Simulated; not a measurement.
The reference is a 24-atom supercell of PtGe (space group Pnma, No. 62; a = 5.735 Å, b = 3.710 Å, c = 6.080 Å) at its relaxed geometry.

Computed with PBEsol, spin-orbit coupling left out, earlier PAW set.

Before the change:

* **Pressure**: 0.0 GPa
* **Distance from the defect site to its single nearest host atom, a Ge**: 2.48 Å

The change: a neutral Pt vacancy, atoms relaxed at fixed cell, starting from a slightly rattled geometry.

Q: How does this affect the pressure?

A: The pressure goes from zero to -2.9 GPa.

Q: Estimate the effect on the distance from the defect site to this nearest Ge atom.

A: The distance from the defect site to its nearest Ge atom decreases by 0.18 Å, from 2.48 Å to 2.30 Å.

Q: How does this affect the largest displacement of a host atom from its site in the perfect cell?

A: The largest displacement of a host atom from its site in the perfect cell is 0.19 Å.

In so small a cell the defect repeats every few ångströms: this is an ordered compound, not a dilute defect. The final runs are not spin-polarised. The defect cell is not spin-polarised.
